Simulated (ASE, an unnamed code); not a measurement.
Li3OCl (antiperovskite; a metastable compound), crystal, target 700 K and zero pressure, in several runs:
- A: PBE (plane waves, PAW; the unnamed code), 135 atoms, 3.7 ps, cutoff 420 eV, k-points: Γ only, no spin polarisation or spin-orbit coupling
- B: the machine-learned potential CHGNet 0.3.0 (ASE), 40 atoms, 2.3 ps
- C: r2SCAN (plane waves, PAW; the unnamed code), 40 atoms, 1.9 ps, cutoff 500 eV, k-points: Γ only, no spin polarisation or spin-orbit coupling
Coordination counts bonds to each run's first minimum. On one frame of each DFT run, denser k-meshes moved the pressure by -0.04 GPa in A and -0.61 GPa in C, and the forces by up to 0.03 eV/Å rms. Each cell was fixed at its mean over a short constant-pressure stage, which leaves C's volume uncertain by about 0.9%, so the small difference in volume between A and C isn't resolved.

| quantity | A | B | C |
|---|---|---|---|
| mean temperature | 686 K | 681 ± 2 K | 687 ± 3 K |
| mean pressure | 0.04 ± 0.02 GPa | 0.29 ± 0.02 GPa | -0.49 ± 0.05 GPa |
| volume per atom | 12.5 Å³ | 12.9 Å³ | … |
| density | 1.92 g/cm³ | 1.86 g/cm³ | … |
| first peak of g(Li-Li) | 2.79 Å, height 3.2 | 2.80 Å, height 2.9 | … |
| Li-O-Li angle | mean 106°, spread 32°, most frequent near 88° | mean 105°, spread 32°, most frequent near 88° | … |
| O-Li-O angle | mean 165°, spread 8°, most frequent near 166° | mean 162°, spread 9°, most frequent near 164° | … |
| state | no diffusion is seen within 3.7 ps, and the crystal keeps its order | no diffusion is seen within 2.3 ps, and the crystal keeps its order | … |
| mean vibrational (phonon) frequency | 8.9 THz | 8.1 THz | … |

**Question.** Some entries are withheld; supply them.

**Answer.** 
- volume per atom, C: 12.4 Å³
- density, C: 1.94 g/cm³
- first peak of g(Li-Li), C: 2.79 Å, height 3.3
- Li-O-Li angle, C: mean 106°, spread 32°, most frequent near 88°
- O-Li-O angle, C: mean 163°, spread 8°, most frequent near 166°
- state, C: no diffusion is seen within 1.9 ps, and the crystal keeps its order
- mean vibrational (phonon) frequency, C: 9.1 THz
